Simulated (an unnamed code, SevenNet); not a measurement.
## L1₀ (CuAu-type) CoPt: properties by level of theory

Reference values: lattice constant a 2.694 Å (measured, temperature not stated, no zero-point or thermal correction, P4/mmm two-atom cell, a_fct/√2; as tabulated in Karoui et al. (2013), arXiv:1204.5845); lattice parameter c 3.707 Å (measured, temperature not stated, no zero-point or thermal correction; as tabulated in Karoui et al. (2013), arXiv:1204.5845).

```csv
level (code),equilibrium lattice constant a (Å),c axis length (Å)
SevenNet-0 (SevenNet),2.702,?
LDA (unnamed code),?,3.618
PBE-D4 (unnamed code),?,?
rVV10 (unnamed code),?,?
```

Question: Complete the blanks.

Answer: 
- SevenNet-0 (SevenNet), c axis length (Å): 3.720
- LDA (unnamed code), equilibrium lattice constant a (Å): 2.638
- PBE-D4 (unnamed code), equilibrium lattice constant a (Å): 2.675
- PBE-D4 (unnamed code), c axis length (Å): 3.681
- rVV10 (unnamed code), equilibrium lattice constant a (Å): 2.721
- rVV10 (unnamed code), c axis length (Å): 3.744

Differences from the reference values (errors of the level alone only where the reference is corrected to a static lattice):

```tsv
level	lattice constant a (%)	lattice parameter c (%)
SevenNet-0	+0.30	+0.35
LDA	-2.08	-2.40
PBE-D4	-0.71	-0.70
rVV10	+1.00	+1.00
```

Nearest: lattice constant a, not ranked (reference at room or unstated temperature); lattice parameter c, not ranked (reference at room or unstated temperature).

Machine-learned potentials (SevenNet-0) are trained on DFT data, which may include these solids.

The unnamed code's density-functional and Hartree–Fock values are scalar-relativistic unless marked +SOC, with PAW data made under PBE.

Spin-polarised runs: LDA (parallel moments), PBE-D4 (parallel moments), rVV10 (parallel moments).

Differences are worked out from the printed values.

The computed numbers hold no vibrational or temperature effects.
